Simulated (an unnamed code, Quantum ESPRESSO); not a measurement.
A Quantum ESPRESSO input for a self-consistent single point of LaTl3 (Pm-3m, 4 atoms in the cell) (DFT, PBEsol, plane waves, SSSP 1.1.2 precision (PBE) pseudopotentials):

```fortran
&CONTROL
  calculation = 'scf'
  prefix = 'run'
  outdir = './work'
  pseudo_dir = './'
  verbosity = 'high'
  tprnfor = .true.
  tstress = .true.
/
&SYSTEM
  ibrav = 0
  nat = 4
  ntyp = 2
  ecutwfc = 65
  ecutrho = 520
  occupations = 'smearing'
  smearing = 'fd'
  degauss = 0.0099958
  input_dft = 'pbesol'
/
&ELECTRONS
  conv_thr = 1.0d-9
  mixing_beta = 0.4
/
ATOMIC_SPECIES
La   138.9055  La.GGA-PBE-paw-v1.0.UPF
Tl   204.3800  Tl_pbe_v1.2.uspp.F.UPF
ATOMIC_POSITIONS {crystal}
La    0.000000000    0.000000000    0.000000000
Tl    0.000000000    0.500000000    0.500000000
Tl    0.500000000    0.000000000    0.500000000
Tl    0.500000000    0.500000000    0.000000000
K_POINTS {automatic}
9 9 9  0 0 0
CELL_PARAMETERS {angstrom}
   4.918825000     0.000000000     0.000000000
   0.000000000     4.918825000     0.000000000
   0.000000000     0.000000000     4.918825000
```

Task: Write the same calculation as an input for the unnamed code.

Result: This is the input that was run; spellings and numerical settings could be chosen otherwise.

Unnamed-code input:
```yaml
crystal:
  lattice:
    - [4.918825, 0.000000, 0.000000]
    - [0.000000, 4.918825, 0.000000]
    - [0.000000, 0.000000, 4.918825]
  atoms:
    - { symbol: La, position: [0.000000, 0.000000, 0.000000] }
    - { symbol: Tl, position: [0.000000, 0.500000, 0.500000] }
    - { symbol: Tl, position: [0.500000, 0.000000, 0.500000] }
    - { symbol: Tl, position: [0.500000, 0.500000, 0.000000] }
basis:
  ecutwfc: 420.0
kpoints:
  mp_grid: { grid: [9, 9, 9] }
hamiltonian:
  xc: pbesol
  pseudopotentials: { paw: { folder: ./paw }, kind: paw }
scf:
  occupations: { method: fermi_dirac, width: 0.136 }
output:
  forces: true
  eigenvalues: true
  stress: true
```

Basis, cutoffs, solver keys and any potentials are the target program's own. This input uses DFT, PBEsol, plane waves, PAW files made with PBE. Both were run: pressure -3.33 GPa in Quantum ESPRESSO and -3.30 in the unnamed code. The unnamed code's pressure is the one without its finite-basis correction.

On the unnamed code: the starting cell comes from a database of computed structures (which also holds hypothetical and non-ambient phases and stackings), without a prior relaxation at this level. Its lattice was rescaled by a random factor within 2.5 % of one. With a pressure of about -3 GPa the cell is away from its equilibrium volume at this level.

On Quantum ESPRESSO: the starting cell comes from a database of computed structures (which also holds hypothetical and non-ambient phases and stackings), without a prior relaxation at this level. Its lattice was rescaled by a random factor within 2.5 % of one. With a pressure of about -3 GPa the cell is away from its equilibrium volume at this level.
